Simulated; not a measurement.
Several settings converged on a (110) slab of W (cut from a parent of space group no. 229; 5 atoms in the cell)

```
CELL_PARAMETERS angstrom
      2.72296     0.00000     0.00000
     -3.63061     2.56723     0.00000
      0.00000     0.00000    22.89318
ATOMIC_POSITIONS crystal
  W  0.00000 0.00000 0.30577
  W  0.00000 0.50000 0.40288
  W  0.00000 0.00000 0.50000
  W  0.00000 0.50000 0.59712
  W  0.00000 0.00000 0.69423
```

Base method: PBE, PAW files (plane waves).

Base settings: basis.ecutwfc = 420 eV; kpoints.mp_grid.grid = 10 10 1; hamiltonian.xc = pbe; hamiltonian.pseudopotentials = {kind: paw} (the program's default PAW files); scf.occupations.method = fermi_dirac; scf.occupations.width = 0.1 eV.

The count of work is k-points × plane waves × bands × iterations; it is no time. 

**The vacuum**

The mesh stays at the base's, so the ladder's end is converged at best in this setting alone.

Only quantities that move along the ladder and can be compared are tabulated.

```tsv
vacuum between outermost atoms (Å)	free energy less the last step's (meV/atom)	largest difference of a force vector from the last step's (eV/Å)	count of work / last
3.0	-238.93	1.279	0.27
4.0	-79.87	0.597	0.33
5.0	-19.03	0.125	0.36
6.0	-4.27	0.015	0.38
7.0	-1.15	0.002	0.41
8.0	-0.36	0.000	0.43
10.0	-0.03	0.000	0.48
12.0	0.00	0.000	0.53
14.0	0.00	0.000	0.59
17.0	0.00	0.000	0.67
20.0	0.00	0.000	0.74
25.0	0.00	0.000	0.87
30.0	0.00	0.000	1.0
```

Smallest vacuum between outermost atoms (Å) that holds the free energy within 1 meV/atom of the last step, with all finer ones: 8.0, at 0.43 of the last step's count of work; the step before is off by 1.2 meV/atom.

Smallest vacuum between outermost atoms (Å) that holds the forces within 0.005 eV/Å of the last step, with all finer ones: 7.0, at 0.41 of the last step's count of work; the step before is off by 0.015 eV/Å.

**The plane-wave cutoff**

The mesh stays at the base's, so the ladder's end is converged at best in this setting alone.

Only quantities that move along the ladder and can be compared are tabulated.

| basis.ecutwfc | free energy less the last step's (meV/atom) | largest difference of a force vector from the last step's (eV/Å) | count of work / last |
|---|---|---|---|
| 210 eV | 1702.26 | 0.170 | 0.13 |
| 250 eV | 282.49 | 0.039 | 0.16 |
| 295 eV | 29.15 | 0.007 | 0.21 |
| 355 eV | 4.40 | 0.003 | 0.27 |
| 420 eV | 1.71 | 0.001 | 0.35 |
| 505 eV | 0.43 | 0.000 | 0.45 |
| 630 eV | 0.10 | 0.000 | 0.65 |
| 840 eV | 0.00 | 0.000 | 1.0 |

Coarsest basis.ecutwfc that holds the free energy within 2 meV/atom of the last step, with all finer ones: 420 eV, at 0.35 of the last step's count of work; the step before is off by 4.4 meV/atom.

Coarsest basis.ecutwfc that holds the forces within 0.02 eV/Å of the last step, with all finer ones: 295 eV, at 0.21 of the last step's count of work; the step before is off by 0.039 eV/Å.

**The depth of the slab**

On a (110) slab of W (cut from a parent of space group no. 229; 1 atoms in the cell), and deeper slabs.

Surface energy = (E_slab − N e_bulk)/2A, with e_bulk from the bulk crystal on its finest mesh (680 k-points); errors per atom of slab and bulk, whose meshes differ, grow with N. The bulk cell stands at 12.3 GPa at this level, so the slab is strained in the plane.

The mesh stays at the base's, so the ladder's end is converged at best in this setting alone.

Only quantities that move along the ladder and can be compared are tabulated.

| atoms | unrelaxed surface energy (J/m²) | count of work / last |
|---|---|---|
| 1 | 3.610 | 0.022 |
| 2 | 3.122 | 0.047 |
| 3 | 3.271 | 0.078 |
| 4 | 3.192 | 0.13 |
| 5 | 3.222 | 0.18 |
| 6 | 3.212 | 0.26 |
| 7 | 3.217 | 0.33 |
| 9 | 3.214 | 0.54 |
| 10 | 3.230 | 0.64 |
| 13 | 3.229 | 1.0 |

Smallest size that holds the unrelaxed surface energy within 0.1 J/m² of the last step, with all finer ones: 3, at 0.078 of the last step's count of work; the step before is off by 0.11 J/m².

On the base run: the starting cell has typed, rounded lattice constants, without a prior relaxation at this level. The slab is cut from that crystal, and its faces are unrelaxed. Its lattice was rescaled by up to half a per cent. Spin polarisation is off.

Left out of this page: 1 run of the series outside the window shown, repeating another row's setting, or not comparable.

Keys are those of the program.
